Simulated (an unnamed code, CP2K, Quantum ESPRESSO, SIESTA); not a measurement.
# InCuS₂ (P1, 8 atoms in the cell) computed with different codes at matched settings

Self-consistent single point, at a second geometry (atoms moved at random). First geometry:

```
CELL_PARAMETERS angstrom
     -2.74805     2.74805     5.53861
      2.74805    -2.74805     5.53861
      2.74805     2.74805    -5.53861
ATOMIC_POSITIONS crystal
  In 0.50000 0.50000 0.00000
  In 0.25000 0.75000 0.50000
  Cu 0.75000 0.25000 0.50000
  Cu 0.00000 0.00000 0.00000
  S  0.87500 0.90380 0.52880
  S  0.09620 0.62500 0.97120
  S  0.37500 0.34620 0.47120
  S  0.65380 0.12500 0.02880
```

Second geometry:
```yaml
crystal:
  lattice:
    - [-2.74805, 2.74805, 5.53861]
    - [2.74805, -2.74805, 5.53861]
    - [2.74805, 2.74805, -5.53861]
  atoms:
    - { symbol: In, position: [0.48976, 0.49850, 0.98724] }
    - { symbol: In, position: [0.24970, 0.74894, 0.50878] }
    - { symbol: Cu, position: [0.75430, 0.24239, 0.50455] }
    - { symbol: Cu, position: [0.99674, 0.99526, 0.99159] }
    - { symbol: S, position: [0.87953, 0.91425, 0.53886] }
    - { symbol: S, position: [0.09729, 0.62915, 0.97567] }
    - { symbol: S, position: [0.38206, 0.34966, 0.47374] }
    - { symbol: S, position: [0.65063, 0.12185, 0.01957] }
```

Shared settings, as the unnamed code writes them: kpoints.mp_grid.grid = 5 5 5; scf.occupations.method = gaussian; scf.occupations.width = 0.0147 Ry. Potentials and cutoffs stand in the table.

```
code                                                                                                                                model  ΔF from the first geometry (meV/atom)  pressure (GPa)  largest force (eV/Å)       cutoff
----------------  -----------------------------------------------------------------------------------------------------------------------  -------------------------------------  --------------  --------------------  -----------
unnamed                                                                                                                    PBE, PAW files                                   10.3            3.44                 0.648      default
CP2K                                                              PBE, GPW, DZVP-MOLOPT-SR-GTH basis, GTH-PBE potentials (GTH_POTENTIALS)                                   10.8            4.09                 0.688  grid 600 Ry
Quantum ESPRESSO                                                                                PBE, PSlibrary PAW (PBE) pseudopotentials                                   10.3            2.90                 0.638        50 Ry
SIESTA            GGA PBE, numerical atomic orbitals DZP, PseudoDojo PBE standard norm-conserving potentials (rewritten from UPF to PSML)                                   11.3            3.43                 0.683  grid 400 Ry
```

Size of the force on each atom (eV/Å): Sizes of forces hide their directions.

```csv
code,In1,In2,Cu3,Cu4,S5,S6,S7,S8
unnamed code,0.557,0.537,0.533,0.190,0.648,0.221,0.521,0.468
CP2K,0.574,0.554,0.579,0.206,0.688,0.236,0.540,0.481
Quantum ESPRESSO,0.564,0.542,0.535,0.190,0.638,0.239,0.548,0.488
SIESTA,0.584,0.567,0.639,0.239,0.683,0.264,0.588,0.511
```

On the unnamed code's run: spin polarisation is off.

The spread over the programs that give each value: ΔF from the first geometry within 1.0 meV/atom; pressure within 1.19 GPa; largest force within 0.050 eV/Å.

CP2K and SIESTA use small atom-centred bases, whose incompleteness enters pressures, forces and empty levels differently from a plane-wave cutoff. The unnamed code's pressure is given at a fixed set of plane waves, as the other plane-wave codes print theirs; with its correction for the finite basis it is 3.49 GPa. In the force vectors, SIESTA (by 0.106) lies more than 0.08 eV/Å from the median of the plane-wave programs.

The starting cell comes from a database of computed structures (which also holds hypothetical and non-ambient phases and stackings), without a prior relaxation at this level. Its lattice was rescaled by a random factor within 2.5 % of one. For this run, on top of that: atoms moved at random.

Keys are those of the unnamed code.
